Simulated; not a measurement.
## As vacancy (hypothetical monolayer BAs host)

The numbers are results of PBE, PAW (plane waves to 420 eV), not measurements. Cell and caveats: 32-site cell; 3×3×1 Γ-centred k-points; start: the As site; finite-size errors of tenths of an eV.

Neighbours after relaxation, in Å: of the emptied site: B 1.42, B 1.44, B 2.13, As 2.98, As 3.00, As 3.33, As 3.34.

| charge | moment (μB) | largest move off a lattice site (Å) |
|---|---|---|
| 0 | 1.0 | 0.72 |

All states together cost around 5 core-hours (rough).
